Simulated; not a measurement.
Functionals compared on the (001) surface of C49 TiSi2 in its 1x1 cell (cut with top plane 2 Si + Ti, bottom plane 2 Si + Ti), outermost plane spacing 1.79 Å in the ideal cut, in the program (plane waves, PAW). The structure was relaxed with PBE; the other rows are single points on it, each with its references at the same level. Cutoff 420 eV (500 eV for r2SCAN).

Model: 21-atom slab, Si14Ti7, 10.7 Å thick at the start, 11x6x1 mesh, Fermi-Dirac 0.1 eV, dipole correction, all atoms relaxed; held to the part of the start's symmetry that mesh and held atoms allow; no spin, no spin-orbit, no U. These notes are the PBE run's.

```csv
functional,surface energy (J/m²),work function of the top face (eV),rough cost of the single point
PBE,1.56,4.42,–
LDA,1.93,4.64,about 2.2 core-minutes (a rough figure)
PBEsol,1.82,4.48,very roughly 2.3 core-minutes
RPBE,1.38,4.32,very roughly 110 core-seconds
r2SCAN,[?],[?],around 3 core-minutes (rough)
```

**Question.** What belongs in the gaps?

**Answer.** 
- r2SCAN, surface energy (J/m²): 1.66
- r2SCAN, work function of the top face (eV): 4.49

The program is a quantum-chemistry and plane-wave code.
